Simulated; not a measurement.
Converging the k-point mesh: a (100) slab of ZrB2 (cut from a parent of space group no. 191; 9 atoms in the cell)

```xyz
9
Lattice="3.1858 0.0000 0.0000 0.0000 3.5476 0.0000 0.0000 0.0000 21.3574" Properties=species:S:1:pos:R:3 pbc="T T T"
Zr     0.7965     0.0000     7.9197
B      2.3894     1.7738     7.0000
B      2.3894     1.7738     8.8394
Zr     2.3894     0.0000    10.6787
B      0.7965     1.7738     9.7590
B      0.7965     1.7738    11.5984
Zr     0.7965     0.0000    13.4377
B      2.3894     1.7738    12.5181
B      2.3894     1.7738    14.3574
```

Method: PBE (plane waves, PAW).

Base settings: basis.ecutwfc = 30.9 Ry; kpoints.mp_grid.grid = 9 9 1; hamiltonian.xc = pbe; hamiltonian.pseudopotentials = {kind: paw} (the program's default PAW files); scf.occupations.method = fermi_dirac; scf.occupations.width = 0.0073 Ry.

Only quantities that move along the ladder and can be compared are tabulated.

The count of work is k-points × plane waves × bands × iterations; it is no time. Core times come from one kind of shared machine, to one figure; runs under 30 s give none.

The starting cell has typed, rounded lattice constants, without a prior relaxation at this level. The slab is cut from that crystal, and its faces are unrelaxed. Its lattice was rescaled by up to half a per cent. Spin polarisation is off, though cut faces can carry moments; the slab shows no gap. In the base run, forces exceed 1 eV/Å.

```tsv
kpoints.mp_grid.grid	free energy less the last step's (meV/atom)	largest difference of a force vector from the last step's (eV/Å)	count of work / last	core time / last (rough)
2 2 1	86.67	0.891	0.028	–
3 3 1	-5.56	0.086	0.022	–
4 3 1	5.77	0.075	0.028	–
4 4 1	-7.41	0.227	0.049	–
5 4 1	4.93	0.125	0.049	–
6 5 1	2.57	0.090	0.066	–
7 6 1	2.96	0.070	0.088	–
8 7 1	2.64	0.032	0.094	–
9 8 1	1.75	0.050	0.14	–
9 9 1	1.46	0.039	0.14	–
10 9 1	0.68	0.034	0.14	–
12 11 1	-0.32	0.017	0.23	–
14 13 1	-0.15	0.009	0.31	0.4
16 15 1	0.12	0.005	0.40	0.4
19 17 1	-0.03	0.005	0.49	0.8
23 20 1	-0.01	0.001	0.73	0.7
27 24 1	0.00	0.000	1.0	1
```

Coarsest kpoints.mp_grid.grid that holds the free energy within 2 meV/atom of the last step, with all finer ones: 9 8 1, at 0.14 of the last step's count of work; the step before is off by 2.6 meV/atom.

Two neighbours can agree and both be off: 6 5 1 and 7 6 1 differ by 0.39 meV/atom in the free energy, yet lie about 3.0 meV/atom from the last step.

Keys are those of the program.
